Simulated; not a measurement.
A stack in vacuum: Co-slab (1×1, four close-packed layers) on hBN (1×1, a single layer), started at antiparallel, no shift (the planes next to the gap being B/N below and Co above; facing Co atop N, held by symmetry; layers strained to one cell; started ferromagnetic); the local minimum reached from a spacing of 3.1 Å, and another start can end elsewhere.

Methods: PBE+D3(BJ) (plane waves to 420 eV, PAW); PBE (plane waves to 420 eV, PAW); r2SCAN (plane waves to 500 eV, PAW). Geometries and values that name no level are of the first. Spin–orbit coupling is left out. Its k-point mesh 21×21×1, Fermi–Dirac width 0.05 eV. A dipole correction is on.

Problem. Predict its spacing, binding and band alignment.

Solution. 
| Quantity | Result |
|---|---|
| gap between facing atomic planes (height of Co above B, the outermost atom of the buckled sheet; N, under the Co, lies slightly lower) | 2.00 Å |
| step of the vacuum level across the stack (top less bottom) | +1.36 eV |
| in-plane strain of Co-slab against the same thin slab relaxed alone | +2.6 % |
| interaction energy of the frozen layers | -93.6 meV/Å² |
| end of the close start of the same cell | spacing 2.00 Å, energy 0.0 meV/Å² against this one |
| interaction energy without the D3 term at this geometry | -39.2 meV/Å² |
| interaction energy at r2SCAN, without a dispersion term, at this geometry | -56.0 meV/Å² |
| spacing and interaction energy when relaxed at plain PBE from a spacing of 3.1 Å (a shallow outer minimum, with a loose spacing; plain PBE's interaction is far stronger at 2.00 Å, as given above) | 3.6 Å and -1.6 meV/Å² |
| work functions of the lower and upper faces | 3.57 and 4.94 eV |
| estimate of the barrier from a rigid shift of the sheet's edges | withheld, since binding this strong or this close can mix the sheet's bands with the metal's |
| work function of the free Co-slab face | 4.91 eV |
| electron barrier by the Schottky–Mott rule, from the layers frozen as in the stack | 3.94 eV |
